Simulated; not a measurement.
Given:

```
GaSe
1.0
    1.88635     1.08908     7.93187
   -1.88635     1.08908     7.93187
    0.00000    -2.17817     7.93187
Ga Se
2 2
Direct
  0.94847   0.94847   0.94847
  0.05116   0.05116   0.05116
  0.23244   0.23244   0.23244
  0.43394   0.43394   0.43394
```

Computed with PBE+D3BJ, rigid bands (plane waves, PAW, scalar-relativistic). Condition of this run: functional PBE, cell relaxed with it. Geometry: cell and atoms relaxed with PBE+d3bj.

Task: What conductivity effective mass do dilute electrons have at 300 K?

Result: 0.127 (x), 0.127 (y), 0.106 (z) mₑ.

Task: And the band gap?

Result: 0.80 eV at this level; semilocal functionals usually fall short of the measured gap.

Rigid bands, one relaxation time for all states, no polarons. Spin-orbit coupling is left out; where it splits the top of the valence band it changes the hole mass and lowers the gap by about a third of the splitting. Geometry: cell and atoms relaxed with PBE+D3(BJ).

Computed structure, not matched to a measured one here, so possibly hypothetical: GaSe (R3m).
